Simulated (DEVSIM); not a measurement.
# Schottky contact on n-type In0.49Ga0.51P

System: Schottky contact on n-type In0.49Ga0.51P, at 300 K.

| layer (left to right) | material | thickness (μm) | Nd (cm⁻³) | τn (s) | τp (s) |
|---|---|---|---|---|---|
| 1 | In0.49Ga0.51P | 19.0 | 1e15 | 1.8e-8 | 1.8e-8 |

Left contact: Schottky, work function 5.36 eV, emission velocity 3.6e6 cm/s. Right contact: ohmic. Voltage is applied to the left contact. Recombination: SRH at mid-gap, radiative, Auger. Mobility is constant in doping.

The device is made up for the run: typed textbook-type constants, with dimensions and the other settings drawn at random. Values at 300 K.

| parameter | In0.49Ga0.51P |
|---|---|
| gap (eV) | 1.89 |
| affinity (eV) | 4 |
| permittivity | 11.8 |
| Nc (cm⁻³) | 9e17 |
| Nv (cm⁻³) | 1.3e19 |
| μn (cm²/Vs) | 1500 |
| μp (cm²/Vs) | 80 |
| B (cm³/s) | 1e-10 |
| Cn (cm⁶/s) | 3e-30 |
| Cp (cm⁶/s) | 3e-30 |

Model (solved in DEVSIM): 1D drift-diffusion, Boltzmann statistics, complete ionisation; no tunnelling, impact ionisation, image-force lowering or self-heating. Metal contacts follow the ideal Schottky-Mott rule: no Fermi-level pinning, no interface dipoles.

The potential step across the device at zero bias comes out as 1.184 V, the largest field in the device at zero bias comes out as 19000 V/cm and the dark forward voltage at 1 A/cm² is 1.038 V. The dark forward voltage at 100 A/cm² is 1.944 V.

Dark reverse current:

```csv
V (V),J (A/cm²)
-0.20,-3.0e-14
-0.50,-6.4e-14
-1.00,-1.1e-13
-1.50,-1.5e-13
-2.00,-1.9e-13
-3.00,-2.5e-13
-4.00,-3.1e-13
-5.00,-3.6e-13
-6.50,-4.3e-13
-8.00,-4.9e-13
-10.00,-5.6e-13
```

Small-signal capacitance in reverse bias (quasi-static):

```
V (V)  C (nF/cm²)
-----  ----------
-0.2         7.85
-0.5         7.10
-1           6.23
-1.5         5.61
-2           5.15
-3           4.49
-4           4.03
-5           3.69
-6.5         3.31
-8           3.02
-10          2.74
```
